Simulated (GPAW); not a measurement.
Band structure of a (001) slab of Pb (cut from a parent of space group no. 194; 4 atoms in the cell).

```yaml
crystal:
  lattice:
    - [3.52437, 0.00000, 0.00000]
    - [-1.76218, 3.05219, 0.00000]
    - [0.00000, 0.00000, 22.62150]
  atoms:
    - { symbol: Pb, position: [0.00000, 0.00000, 0.69056] }
    - { symbol: Pb, position: [0.00000, 0.00000, 0.43648] }
    - { symbol: Pb, position: [0.33333, 0.66667, 0.30944] }
    - { symbol: Pb, position: [0.66667, 0.33333, 0.56352] }
```

Method of the run: PBE, GPAW PAW datasets PBE (gpaw-data 1.0.1) (plane waves; GPAW 25.7.0).

Settings: mode = pw; ecut = 550 eV; xc = PBE; kpts = 11 11 1; mesh shift (steps) = 0 0 0; occupations.name = fermi-dirac; occupations.width = 0.136 eV; nbands = -8; convergence.density = 1e-05 e/electron; symmetry.symmorphic = false; symmetry.tolerance = 0.0005; maxiter = 120; bandpath_npoints = 40.

The starting cell comes from a database of computed structures (which also holds hypothetical and non-ambient phases and stackings), without a prior relaxation at this level. The slab is cut from that crystal, and its faces are unrelaxed. Spin-orbit coupling is off. The two faces of this cut differ, and no dipole correction was used.

Levels in eV from the Fermi level, bands 25 to 32:
```json
[
 {"point": "Γ", "25": "-3.39", "26": "-1.50", "27": "0.90", "28": "2.98", "29": "3.43", "30": "4.87", "31": "5.15", "32": "5.60"},
 {"point": "M", "25": "-3.64", "26": "-3.26", "27": "-2.58", "28": "-2.20", "29": "0.54", "30": "1.18", "31": "2.25", "32": "2.43"},
 {"point": "K", "25": "-2.38", "26": "-2.25", "27": "-2.04", "28": "-1.42", "29": "-1.39", "30": "-1.01", "31": "-0.34", "32": "-0.17"}
]
```

Bands cross the Fermi level along this path, so the cell is metallic at this level.
